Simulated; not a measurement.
The reference is InSb in the zinc blende structure (space group F-43m, No. 216; a = 6.557 Å).

Modification: full substitution In → Al; the structure is relaxed again.

Levels (PAW, earlier PAW set): r2SCAN (500 eV, no spin-orbit coupling); HSE06+SOC (420 eV, noncollinear with spin-orbit coupling).

The geometry is relaxed with r2SCAN.

| Quantity | Result |
|---|---|
| r2SCAN band gap | 1.51 eV |
| r2SCAN valence-band top at Γ | 0.00, 0.00, 0.00 eV |

Q: Predict the band gap and valence-band top at Γ from HSE06+SOC.

A: The band gap goes up by 0.045 eV to 1.55 eV; the valence-band top at Γ (three highest Kramers pairs, from the VBM) becomes 0.00, 0.00, -0.72 eV (r2SCAN: 0.00, 0.00, 0.00 eV). The threefold valence maximum splits by Δso ≈ 0.72 eV.

Single points use the geometry relaxed with r2SCAN. HSE06 was sampled on its mesh, a few special points and the semilocal edge points, so its gap is an upper bound. The spin-orbit shifts are approximate. With Sb present, leaving out spin-orbit coupling can change the band edges. Stability against distortions was not tested. The runs without spin-orbit coupling are not spin-polarised. The zero or small gap of InSb can change with the level of theory.
